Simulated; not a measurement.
Start from InAs in the zinc blende structure (space group F-43m, No. 216; a = 6.087 Å).

The other end (x = 1) is AlAs in the zinc blende structure (space group F-43m, No. 216): 22.84 Å³/atom, gap 1.34 eV.

Method: DFT with PBEsol, PAW potentials and a 420 eV plane-wave cutoff, no spin-orbit coupling.

Perturbation: a fraction x = 0.25 of the In sites is given to Al, ordered in a cell of 8 atoms (starting symmetry R3m) and fully relaxed.

Tabulated Pauling electronegativity and covalent radius: In 1.78, 1.42 Å; Al 1.61, 1.21 Å.

Starting cell:

```xyz
8
Lattice="-2.9946 0.0000 -2.9946 -2.9946 2.9946 0.0000 5.9891 8.9837 -8.9837" Properties=species:S:1:pos:R:3 pbc="T T T"
As    -4.4918     4.4918    -4.4918
As     1.4973     4.4918    -4.4918
As     1.4973     7.4864    -7.4864
As     1.4973    10.4809   -10.4809
In     0.0000     0.0000     0.0000
In     0.0000     2.9946    -2.9946
Al     0.0000     5.9891    -5.9891
In     0.0000     8.9837    -8.9837
```

Task: What happens to the deviation of the volume from the linear?

Result: The deviation of the volume from the linear (Vegard-type) interpolation is -0.3 %.

Task: What does the calculation give for the mixing energy after the change?

Result: The mixing energy is +0.02 eV/atom (to 0.01 eV only: unlike meshes or grids).

Task: Estimate the effect on the mean first-shell distances.

Result: The mean first-shell distances amounts to In–As 2.616 Å (end compound 2.636 Å), Al–As 2.519 Å (end compound 2.457 Å).

These are small ordered cells, not random alloys; other orderings at the same x differ. Stability against distortions was not tested. All final runs are without spin polarisation. The zero or small gap of AlIn3As4 and InAs can change with the level of theory.
